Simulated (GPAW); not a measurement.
## How a calculation on HfSi2 (Cmcm, 6 atoms in the cell) responds to its settings

```yaml
crystal:
  lattice:
    - [1.83889, -7.35796, 0.00000]
    - [1.83889, 7.35796, 0.00000]
    - [0.00000, 0.00000, 3.67962]
  atoms:
    - { symbol: Hf, position: [0.89426, 0.10574, 0.25000] }
    - { symbol: Hf, position: [0.10574, 0.89426, 0.75000] }
    - { symbol: Si, position: [0.25021, 0.74979, 0.25000] }
    - { symbol: Si, position: [0.74979, 0.25021, 0.75000] }
    - { symbol: Si, position: [0.44717, 0.55283, 0.75000] }
    - { symbol: Si, position: [0.55283, 0.44717, 0.25000] }
```

Base run A: GPAW with revPBE, GPAW PAW datasets revPBE (gpaw-data 1.0.1), self-consistent single point.

Its settings: mode = pw; ecut = 550 eV; xc = revPBE; kpts = 5 5 5; mesh shift (steps) = 0.5 0.5 0.5; occupations.name = methfessel-paxton; occupations.width = 0.1 eV; occupations.order = 1; nbands = -10; convergence.density = 1e-05 e/electron; symmetry.symmorphic = false; symmetry.tolerance = 0.0005; maxiter = 150.

The starting cell comes from a database of computed structures (which also holds hypothetical and non-ambient phases and stackings), without a prior relaxation at this level. Its lattice was rescaled by a random factor within 2.5 % of one. Without a gap this mesh is coarse (it stands for a supercell whose shortest vector is 18 Å).

Total energies depend on the potentials, the functional and any Hubbard or dispersion term, so they are compared only between runs that share all of them.

Runs:
- B: xc: revPBE → LDA; potentials: GPAW PAW datasets LDA (gpaw-data 1.0.1) [LDA (Perdew-Wang 92)]
- C: xc: revPBE → PBE; potentials: GPAW PAW datasets PBE (gpaw-data 1.0.1) [PBE]
- D: xc: revPBE → PBEsol; potentials: GPAW PAW datasets PBEsol (made by gpaw-setup) [PBEsol]
- E: xc: revPBE → RPBE; potentials: GPAW PAW datasets RPBE (gpaw-data 1.0.1) [RPBE]
- F: xc: revPBE → BLYP; potentials: GPAW PAW datasets BLYP (made by gpaw-setup) [BLYP]
- G: xc: revPBE → MGGA_X_R2SCAN+MGGA_C_R2SCAN; potentials: GPAW PAW datasets PBE (gpaw-data 1.0.1) [r2SCAN]
- H: xc: revPBE → PW91; potentials: GPAW PAW datasets PW91 (made by gpaw-setup) [PW91]
- I: xc: revPBE → vdW-DF2 (libvdwxc); potentials: GPAW PAW datasets PBE (gpaw-data 1.0.1) [vdW-DF2]
- J: xc: revPBE → vdW-DF-cx (libvdwxc); potentials: GPAW PAW datasets PBE (gpaw-data 1.0.1) [vdW-DF-cx]

```tsv
run	pressure (GPa)	largest force (eV/Å)
A	0.90	0.197
B	-7.81	0.169
C	-0.91	0.188
D	-4.81	0.213
E	1.55	0.198
F	4.97	0.262
G	-2.63	0.103
H	-0.96	0.180
I	7.35	0.190
J	-1.91	0.261
```

Run I against A: The pressure goes from 0.90 to 7.35 GPa and the largest force goes from 0.197 to 0.190 eV/Å.

Run F against A: The pressure goes from 0.90 to 4.97 GPa and the largest force goes from 0.197 to 0.262 eV/Å.

Run D against A: The pressure goes from 0.90 to -4.81 GPa and the largest force goes from 0.197 to 0.213 eV/Å.
